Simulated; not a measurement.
**RbBr, pressure series**

The parent structure is RbBr in the rock salt structure (space group Fm-3m, No. 225; a = 7.018 Å).

Cell and atoms are relaxed at each pressure.

Computed with PBE, without spin-orbit coupling.

```
change            volume per atom   electron mass  band gap
----------------  ---------------  --------------  --------
base                     43.20 Å³  0.39 mₑ (at Γ)   4.19 eV
pressure −1 GPa          48.26 Å³  0.41 mₑ (at Γ)   3.94 eV
pressure 0.3 GPa         42.16 Å³  0.38 mₑ (at Γ)   4.25 eV
pressure 0.7 GPa         40.98 Å³  0.37 mₑ (at Γ)   4.32 eV
pressure 1.5 GPa         39.13 Å³  0.37 mₑ (at Γ)   4.44 eV
pressure 3 GPa           36.55 Å³  0.35 mₑ (at Γ)   4.62 eV
pressure 5 GPa           34.15 Å³  0.34 mₑ (at Γ)   4.83 eV
pressure 7.5 GPa                …  0.33 mₑ (at Γ)   5.03 eV
pressure 10 GPa          30.41 Å³               …   5.11 eV
```

Question: Fill in the withheld entries. The volume follows the trend. The electron mass doesn't, since at 10 GPa the conduction band minimum has moved from Γ to X: estimate it along and across the line from Γ to X.

Answer: 
- pressure 7.5 GPa, volume per atom: 32.01 Å³
- pressure 10 GPa, electron mass: 1.2 mₑ along k, 0.40 mₑ across (at X)

Load acts through the strain it causes; cell and atoms are relaxed under it. Masses are band curvatures over ±0.01 Å⁻¹ around the edge. Along k means along the line from Γ to the band edge. Stability against distortions was not tested. No other phases were tried under pressure: real RbBr turns to the CsCl structure under modest pressure, so the rows at higher pressures describe a hypothetical rock salt phase.
